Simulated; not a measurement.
## Antifluorite Li2S

These are G0W0@PBEsol+SOC (hard PAW, contour deformation, complete-basis limit, spin–orbit shift from PBEsol) values and carry that method's errors.

Run with largest k mesh 10×10×10 (not extrapolated in the mesh).

Cell: measured lattice: a = b = c = 5.723 Å, α = β = γ = 90.00°.

```yaml
band_gap: 5.10 eV
```

Note: spin–orbit coupling enters as the shift of the gap found with a semilocal functional; cell and atoms aren't relaxed at this level.

Static lattice: no zero-point or thermal effects.
